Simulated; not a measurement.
Unnamed-code run on Y₂O₃ (Ia-3, 40 atoms in the cell): self-consistent single point.

Method of the run: PBE, PAW files (plane waves; the unnamed code).

```
Y2O3
1.0
   -5.29866     5.29866     5.29866
    5.29866    -5.29866     5.29866
    5.29866     5.29866    -5.29866
Y O
16 24
Direct
  0.50000   0.50000   0.50000
  0.50000   0.00000   0.00000
  0.00000   0.00000   0.50000
  0.00000   0.50000   0.00000
  0.25000   0.71650   0.46650
  0.75000   0.78350   0.03350
  0.46650   0.25000   0.71650
  0.03350   0.75000   0.78350
  0.71650   0.46650   0.25000
  0.78350   0.03350   0.75000
  0.75000   0.28350   0.53350
  0.25000   0.21650   0.96650
  0.53350   0.75000   0.28350
  0.96650   0.25000   0.21650
  0.28350   0.53350   0.75000
  0.21650   0.96650   0.25000
  0.53610   0.77370   0.54340
  0.73030   0.99270   0.95660
  0.76970   0.72630   0.26240
  0.96390   0.50730   0.23760
  0.54340   0.53610   0.77370
  0.95660   0.73030   0.99270
  0.26240   0.76970   0.72630
  0.23760   0.96390   0.50730
  0.77370   0.54340   0.53610
  0.99270   0.95660   0.73030
  0.72630   0.26240   0.76970
  0.50730   0.23760   0.96390
  0.46390   0.22630   0.45660
  0.26970   0.00730   0.04340
  0.23030   0.27370   0.73760
  0.03610   0.49270   0.76240
  0.45660   0.46390   0.22630
  0.04340   0.26970   0.00730
  0.73760   0.23030   0.27370
  0.76240   0.03610   0.49270
  0.22630   0.45660   0.46390
  0.00730   0.04340   0.26970
  0.27370   0.73760   0.23030
  0.49270   0.76240   0.03610
```

Reference input (self-consistent single point, DFT, PBE, plane waves, PAW files): basis.ecutwfc = 420 eV; kpoints.mp_grid.grid = 3 3 3; kpoints.mp_grid.shift = 0.5 0.5 0.5; hamiltonian.xc = pbe; hamiltonian.pseudopotentials = {kind: paw} (the program's default PAW files); scf.occupations.method = methfessel_paxton; scf.occupations.width = 0.1 eV. This run's input differs from it in these lines:

Unnamed-code input:
```diff
@@ -50,3 +50,3 @@
 kpoints:
-  mp_grid: { grid: [3, 3, 3], shift: [0.5, 0.5, 0.5] }
+  mp_grid: { grid: [2, 2, 2], shift: [0.5, 0.5, 0.5] }
 hamiltonian:
```

Log, with long lists cut:

```
SCF iter   1: F=—  HF=-75284.537885 eV  |F-HF|=—  |Δ(HF+E_count)|=         —  Δρ=4.63e-2  dr2=1.68e1  ethr=3.10e-3  ⟨swp⟩=5.5  Hψ=1406  notcnv=0
all-band conjugate gradients solve this SCF's bands
preconditioner: auto → Resta (q_TF=auto, 2.460 Å⁻¹)
SCF iter   2: F=—  HF=-75281.993813 eV  |F-HF|=—  |Δ(HF+E_count)|=    2.54e0  S|Δr|=    0.00e0  Δρ=2.72e-2  dr2=5.95e0  ethr=3.10e-3  ⟨swp⟩=4.0  Hψ=791  notcnv=0  defer=67
   [... lines left out ...]
SCF iter   7: F=—  HF=-75281.276552 eV  |F-HF|=—  |Δ(HF+E_count)|=   1.21e-3  S|Δr|=    0.00e0  Δρ=2.18e-5  dr2=3.68e-6  ethr=2.63e-8  ⟨swp⟩=2.0  Hψ=656  notcnv=0  defer=67
SCF iter   8: F=—  HF=-75281.276561 eV  |F-HF|=—  |Δ(HF+E_count)|=   8.38e-6  S|Δr|=    0.00e0  Δρ=4.61e-6  dr2=2.38e-7  ethr=1.15e-9  ⟨swp⟩=2.0  Hψ=612  notcnv=0  defer=67
SCF iter   9: F=-75281.276561 eV  HF=-75281.276561 eV  |F-HF|=1.78e-8  |Δ(HF+E_count)|=   2.78e-7  S|Δr|=    0.00e0  Δρ=1.26e-6  dr2=9.67e-9  ethr=3.13e-11  ⟨swp⟩=13.0  Hψ=1986  notcnv=0
SCF 1 converged in 9 iterations: F = -75281.276561 eV  dr2 = 9.67e-9
Stability not checked (fill_not_monotonic)
Free energy (F): -75281.276561 eV
Internal energy: -75281.276561 eV  (E = F + TS)
E sigma→0 (E₀):  -75281.276561 eV
Fermi energy:    10.367675 eV
--- Forces (eV/Å), atoms counted from 1 ---
  atom   1  Y      0.00000000    -0.00000000    -0.00000000
  atom   2  Y      0.00000000    -0.00000000    -0.00000000
  atom   3  Y      0.00000000    -0.00000000     0.00000000
  atom   4  Y      0.00000000    -0.00000000    -0.00000000
  atom   5  Y     -0.12256206    -0.00000000    -0.00000000
   [... 31 lines left out ...]
   [... lines left out ...]
  atom  40  O     -0.00660908    -0.39692588     0.10415910
--- Stress (GPa, compression-positive) ---
        2.711218       0.000000      -0.000000
        0.000000       2.711218      -0.000000
       -0.000000       0.000000       2.711218
  P = ⅓ Tr σ = 2.7112 GPa (27.112 kbar)
  The stress holds the Pulay correction. Without it, at fixed plane waves, as pw.x and ABINIT print it: P = 2.4452 GPa
```

The run converged in 9 iterations. Against the reference run the free energy is nearly the same (within 1 meV/atom), the pressure stays at 2.71 GPa, the largest force stays at 0.410 eV/Å and the gap on the mesh goes from 4.440 to 4.658 eV.

The starting cell was generated: these elements placed on a structure prototype, without a prior relaxation; it need not be a known phase or ordering of this composition. Its lattice was rescaled by a random factor within 2.5 % of one. The unnamed code's pressure includes its estimate of the finite-basis (Pulay) stress. Another mesh or the band path of this cell gives a smaller gap, so this value is not converged in the mesh.
